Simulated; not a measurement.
## HfN with two functionals, strain tensor (xx, yy, zz, yz, xz, xy) = (+0.92, −0.18, +0.27, −0.11, +0.03, −0.13) %

Consider HfN in the rock salt structure (space group Fm-3m, No. 225; a = 4.548 Å; relaxed with 0.1 eV smearing). Axes: x, y, z lie along the cube axes.

(Cell as relaxed with PBE.)

Levels (PAW): PBE (420 eV, no spin-orbit coupling); PBEsol (420 eV, no spin-orbit coupling).

Each level relaxes its own structure.

```csv
base,PBE,PBEsol
volume per atom,11.76 Å³,11.40 Å³
lattice parameter a,454.8 pm,450.2 pm
band gap,zero,zero
```

One thing is altered: the symmetric strain tensor [0.0092 -0.0013 0.0003; -0.0013 -0.0018 -0.0010; 0.0003 -0.0010 0.0027], atoms relaxed at fixed cell.

```csv
quantity,PBE,PBEsol
energy relative to the base (free energy F),+2.0 meV/atom,___
"pressure (mean of the normal stresses, compression positive)",-2.5 GPa,___
shortest interatomic distance,227.0 pm,___
```

**Question.** Given the PBE results, estimate those of PBEsol.

**Answer.** 
- energy relative to the base (free energy F), PBEsol: +2.1 meV/atom
- pressure (mean of the normal stresses, compression positive), PBEsol: -2.7 GPa
- shortest interatomic distance, PBEsol: 224.7 pm

PBE's pressure lies 0.2 GPa above PBEsol's; PBE's shortest interatomic distance lies 2.3 pm above PBEsol's (1.0 %). Neither level is exact; PBEsol is the comparison here, not a measurement.

Stability against distortions was not tested. The final runs are not spin-polarised. An odd electron count without spin: HfN.
